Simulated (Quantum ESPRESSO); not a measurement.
A self-consistent single point of a sheet of CdI2 (3 atoms in the cell) with Quantum ESPRESSO

Computed with PBE, GBRV 1.5 ultrasoft (PBE) pseudopotentials (plane waves; Quantum ESPRESSO).

The input file:

```fortran
&control
  calculation = 'scf',
  prefix = 'pwscf',
  outdir = './work',
  pseudo_dir = './',
  tprnfor = .true.,
  tstress = .true.,
/
&system
  ibrav = 0,
  nat = 3,
  ntyp = 2,
  ecutwfc = 40,
  ecutrho = 200,
  occupations = 'smearing',
  smearing = 'fd',
  degauss = 0.0073499,
/
&electrons
  conv_thr = 1.0d-10,
  mixing_beta = 0.2,
/
ATOMIC_SPECIES
Cd   112.4140  cd_pbe_v1.uspp.F.UPF
I    126.9045  i_pbe_v1.uspp.F.UPF
ATOMIC_POSITIONS crystal
Cd    0.0341470000    0.0167000000    0.5045250000
I     0.3026820000    0.6499130000    0.5944830000
I     0.6631710000    0.3333860000    0.4009920000
K_POINTS automatic
6 6 1  0 0 0
CELL_PARAMETERS angstrom
   4.2400000000     0.0000000000     0.0000000000
  -2.1200000000     3.6719480000     0.0000000000
   0.0000000000     0.0000000000    17.4473560000
```

Output (repeated stretches shortened):

```
     G-vector sticks info
     --------------------
     sticks:   dense  smooth     PW     G-vecs:    dense   smooth      PW
     Sum         877     703    211                87401    62527    9905

     bravais-lattice index     =            0
     lattice parameter (alat)  =       8.0124  a.u.
     unit-cell volume          =    1833.1103 (a.u.)^3
     number of atoms/cell      =            3
     number of atomic types    =            2
     number of electrons       =        26.00
     number of Kohn-Sham states=           17
     kinetic-energy cutoff     =      40.0000  Ry
     charge density cutoff     =     200.0000  Ry
     scf convergence threshold =      1.0E-10
     mixing beta               =       0.2000
     number of iterations used =            8  plain     mixing
     Exchange-correlation= SLA  PW   PBE  PBE
                           (   1   4   3   4   0   0   0)

     crystal axes: (cart. coord. in units of alat)
               a(1) = (   1.000000   0.000000   0.000000 )
               a(2) = (  -0.500000   0.866025   0.000000 )
               a(3) = (   0.000000   0.000000   4.114942 )

     reciprocal axes: (cart. coord. in units 2 pi/alat)
               b(1) = (  1.000000  0.577350 -0.000000 )
               b(2) = (  0.000000  1.154700  0.000000 )
               b(3) = (  0.000000 -0.000000  0.243017 )

     ./cd_pbe_v1.uspp.F.UPF
     Pseudo is Ultrasoft + core correction, Zval = 12.0
     Using radial grid of  889 points,  6 beta functions with:
     Q(r) pseudized with  6 coefficients,  rinner =    1.000   1.000   1.000
                                                       1.000   1.000

     ./i_pbe_v1.uspp.F.UPF
     Pseudo is Ultrasoft + core correction, Zval =  7.0
     Using radial grid of  893 points,  6 beta functions with:
     Q(r) pseudized with  8 coefficients,  rinner =    1.500   1.500   1.500
                                                       1.500   1.500

     atomic species   valence    mass     pseudopotential
     Cd               12.00   112.41400     Cd( 1.00)
     I                 7.00   126.90450     I ( 1.00)

     No symmetry found

   Cartesian axes

     site n.     atom                  positions (alat units)
         1        Cd     tau(   1) = (   0.0257970   0.0144626   2.0760913  )
         2        I      tau(   2) = (  -0.0222745   0.5628412   2.4462633  )
         3        I      tau(   3) = (   0.4964780   0.2887208   1.6500590  )

     number of k points=    20  Fermi-Dirac smearing, width (Ry)=  0.0073
                       cart. coord. in units 2pi/alat
        k(    1) = (   0.0000000   0.0000000   0.0000000), wk =   0.0555556
        k(    2) = (   0.0000000   0.1924501   0.0000000), wk =   0.1111111
        k(    3) = (   0.0000000   0.3849001   0.0000000), wk =   0.1111111
   [... 17 lines left out ...]

     Dense  grid:    87401 G-vectors     FFT dimensions: (  40,  40, 150)

     Smooth grid:    62527 G-vectors     FFT dimensions: (  36,  36, 135)

     Initial potential from superposition of free atoms

     starting charge      25.4997, renormalised to      26.0000

     negative rho (up, down):  2.237E-02 0.000E+00

     Self-consistent Calculation

     iteration #  1     ecut=    40.00 Ry     beta= 0.20
     Davidson diagonalization with overlap
     ethr =  1.00E-02,  avg # of iterations =  4.2

     Threshold (ethr) on eigenvalues was too large:
     Diagonalizing with lowered threshold

     Davidson diagonalization with overlap
     ethr =  9.58E-05,  avg # of iterations =  6.5

     negative rho (up, down):  2.223E-02 0.000E+00

     total energy              =    -246.14544723 Ry
     estimated scf accuracy    <       0.03000686 Ry

     iteration #  2     ecut=    40.00 Ry     beta= 0.20
     Davidson diagonalization with overlap
     ethr =  1.15E-04,  avg # of iterations =  1.1

     negative rho (up, down):  2.217E-02 0.000E+00

     total energy              =    -246.14289848 Ry
     estimated scf accuracy    <       0.01215416 Ry

     iteration #  3     ecut=    40.00 Ry     beta= 0.20
     Davidson diagonalization with overlap
     ethr =  4.67E-05,  avg # of iterations =  5.2

     negative rho (up, down):  2.221E-02 0.000E+00

     total energy              =    -246.14465548 Ry
     estimated scf accuracy    <       0.00191142 Ry

   [... 9 blocks of this kind left out ...]

     iteration # 13     ecut=    40.00 Ry     beta= 0.20
     Davidson diagonalization with overlap
     ethr =  8.67E-12,  avg # of iterations =  4.0

     negative rho (up, down):  2.233E-02 0.000E+00

     total energy              =    -246.14486083 Ry
     estimated scf accuracy    <          2.2E-10 Ry

     iteration # 14     ecut=    40.00 Ry     beta= 0.20
     Davidson diagonalization with overlap
     ethr =  8.28E-13,  avg # of iterations =  3.7

     negative rho (up, down):  2.233E-02 0.000E+00

     End of self-consistent calculation

          k = 0.0000 0.0000 0.0000 (  7723 PWs)   bands (ev):

   -14.4310 -13.5487  -9.8560  -9.7814  -9.6805  -9.6016  -9.5997  -5.5453
    -3.0305  -2.8274  -2.5986  -2.1331  -2.0085   0.6950   2.3255   3.3295
     3.9632

          k = 0.0000 0.1925 0.0000 (  7784 PWs)   bands (ev):

   -14.3221 -13.4987  -9.8167  -9.7304  -9.6544  -9.6105  -9.5917  -5.5601
    -3.7130  -2.9484  -2.9189  -2.7726  -2.1514   1.2404   2.9014   3.4677
     3.8318

   [... 18 blocks of this kind left out ...]

     the Fermi energy is    -0.8388 ev

!    total energy              =    -246.14486087 Ry
     estimated scf accuracy    <          5.8E-11 Ry
     smearing contrib. (-TS)   =      -0.00000034 Ry
     internal energy E=F+TS    =    -246.14486053 Ry

     The total energy is F=E-TS. E is the sum of the following terms:
     one-electron contribution =    -480.78654309 Ry
     hartree contribution      =     251.00679275 Ry
     xc contribution           =    -136.24983197 Ry
     ewald contribution        =     119.88472179 Ry

     convergence has been achieved in  14 iterations

     negative rho (up, down):  2.233E-02 0.000E+00

     Forces acting on atoms (cartesian axes, Ry/au):

     atom    1 type  1   force =    -0.01454447   -0.00896988   -0.03286065
     atom    2 type  2   force =     0.01061534    0.00683346    0.03525264
     atom    3 type  2   force =     0.00392913    0.00213643   -0.00239199

     Total force =     0.052912     Total SCF correction =     0.000041

     negative rho (up, down):  2.233E-02 0.000E+00
          total   stress  (Ry/bohr**3)                   (kbar)     P=        9.87
   0.00006459  -0.00001129   0.00000979            9.50       -1.66        1.44
  -0.00001129   0.00007788   0.00000704           -1.66       11.46        1.04
   0.00000979   0.00000704   0.00005876            1.44        1.04        8.64

   JOB DONE.
```

The run converged in 14 iterations.

The starting cell was generated: these elements placed on a structure prototype, without a prior relaxation; it need not be a known phase or ordering of this composition. Its atoms were displaced at random.

Cost on one core of a shared machine: roughly 2 min.
